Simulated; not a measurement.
All values below come from PBE (plane waves to 420 eV, PAW).

Electrostatic potential energy of an electron, averaged over planes parallel to the surface, in eV from the Fermi level, for Cl on the 1x1 (110) surface of bcc Ta, one in a 1x1 cell, started at the site 'hollow Ta-Ta-Ta':

```
z (Å)  V (eV)
-----  ------
5.59     4.73
5.89     4.72
6.18     4.72
6.48     4.70
6.77     4.67
7.07     4.62
7.36     4.50
7.66     4.28
7.95     3.84
8.24     2.99
8.54     1.38
8.83    -1.73
9.13    -7.22
9.42   -14.04
9.72   -19.09
10.01  -18.30
10.31  -12.35
10.60   -5.88
10.89   -2.36
11.19   -3.97
11.48   -9.52
11.78  -16.26
12.07  -19.40
12.37  -16.13
12.66   -9.27
12.96   -3.45
13.25   -1.26
13.54   -3.86
13.84   -9.86
14.13  -16.57
14.43  -19.29
14.72  -15.63
15.02   -8.73
15.31   -3.04
15.61   -1.03
15.90   -3.75
16.19   -9.89
16.49  -16.79
16.78  -19.99
17.08  -17.14
17.37  -10.99
17.67   -6.09
17.96   -6.30
18.26  -10.01
18.55  -11.89
18.84  -10.06
19.14   -4.83
19.43    0.55
19.73    2.67
20.02    3.41
20.32    3.68
20.61    3.79
20.91    3.82
21.20    3.84
21.49    3.84
21.79    3.85
22.08    3.85
22.38    3.85
22.67    3.85
22.97    3.85
```

Model: 5-atom slab, 6.8 Å thick at the start under the adsorbate (thin: gaps and levels are the slab's own), 10x10x1 mesh, Fermi-Dirac 0.1 eV, dipole correction, 2 atoms held, the rest relaxed; symmetry of the start imposed; no spin, no spin-orbit, no U, no dispersion correction. At the end it is bonded to 3 Ta. In PBE it is, or lies within 0.03 eV of, the lowest of the starts that converged.

Task: The surface cell has an area of 7.79 Å². What dipole along the normal does the step between the two vacuum levels imply?

Result: the top vacuum level lies 0.88 eV below the bottom one; p = −ε₀ A ΔV (ε₀ = 0.005526 e/(V·Å)) gives 0.04 e·Å a cell.
